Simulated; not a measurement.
The parent structure is a 20-atom supercell of K2P3 (space group Fmmm, No. 69; a = 8.523 Å, b = 9.260 Å, c = 14.153 Å; a cell from a computed database, its experimental status unchecked) at its relaxed geometry.

All numbers come from PBEsol, PAW, 420 eV (without spin-orbit coupling).

Base values:

The gap of the supercell is 0.57 eV.

It is then changed as follows: a neutral K on a P site (antisite), atoms relaxed at fixed cell, starting from a slightly rattled geometry.

Tabulated Pauling electronegativity and covalent radius: P 2.19, 1.07 Å; K 0.82, 2.03 Å.

Q: How does this affect the gap of the supercell?

A: The gap of the supercell goes up by 0.15 eV, from 0.57 eV to 0.72 eV.

Q: Predict the new largest displacement of a host atom from its site in the perfect cell.

A: The largest displacement of a host atom from its site in the perfect cell amounts to 0.59 Å.

The magnetic state is the one reached from the starting moments; the real material's order can differ, and small cells can't hold many antiferromagnetic ones. The cell is small, so the values are those of an ordered compound at a high defect concentration; dilute-limit values will differ. Starting moments died away, wholly or in part, for K on a P site (antisite); another magnetic solution may exist. The defect cell is spin-polarised and ends with 0.0 μB.
